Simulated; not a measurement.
Base system: TaN (space group P6/mmm, No. 191).

```yaml
crystal:
  lattice:
    - [5.20166, 0.00000, 0.00000]
    - [-2.60083, 4.50477, 0.00000]
    - [0.00000, 0.00000, 2.90614]
  atoms:
    - { symbol: Ta, position: [0.00000, 0.00000, 0.00000] }
    - { symbol: Ta, position: [0.33333, 0.66667, 0.50000] }
    - { symbol: Ta, position: [0.66667, 0.33333, 0.50000] }
    - { symbol: N, position: [0.50000, 0.00000, 0.00000] }
    - { symbol: N, position: [0.50000, 0.50000, 0.00000] }
    - { symbol: N, position: [0.00000, 0.50000, 0.00000] }
```

Computed with PBEsol (PAW, scalar-relativistic without spin-orbit coupling).

Base values:

| Item | Result |
|---|---|
| c/a ratio | 0.559 |
| Volume per atom | 11.35 Å³ |

It is then changed as follows: full substitution N → O; the structure is relaxed again.

Tabulated Pauling electronegativity and covalent radius: N 3.04, 0.71 Å; O 3.44, 0.66 Å.

Question: How does this affect the c/a ratio?

Answer: The c/a ratio increases by 0.122 (0.559 → 0.681).

Question: What happens to the volume per atom?

Answer: The volume per atom decreases by 0.07 Å³ (11.35 Å³ → 11.28 Å³).

Whether these cells are dynamically stable was not tested. As relaxed here, TaO is a hypothetical phase, not in the database extracts checked. No Hubbard U is applied, and correlation can decide whether such a compound is a metal. All final runs are without spin polarisation. An odd electron count without spin: TaO. TaO changed shape or symmetry markedly on relaxing and may have left the parent's structure type. This is not the structure that TaN has at room temperature and ambient pressure.
